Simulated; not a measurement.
# A computed series for TiSe2: element substitutions

Take TiSe2 in the CdI2 type structure (space group P-3m1, No. 164; a = 3.4810 Å, c = 5.8719 Å; layered, stacked along the Cartesian z axis) as the base.

Each row replaces one element on all its sites; cell and atoms are relaxed.

The values are results of an electronic-structure code, PBE-D3(BJ), PAW, cutoff 420 eV, no spin-orbit coupling, not measurements.

| case | lattice parameter a | c/a ratio |
|---|---|---|
| base | 3.481 Å | 1.687 |
| Se → S | 3.361 Å | 1.643 |
| Se → As | 3.129 Å | 1.905 |
| Se → O | 2.974 Å | 1.524 |

Whether these cells are dynamically stable was not tested. As relaxed here, TiAs2 and TiO2 are hypothetical phases, not in the database extracts checked. All final runs are without spin polarisation. TiAs2 has a high density of states at the Fermi level and may be magnetic at this level.
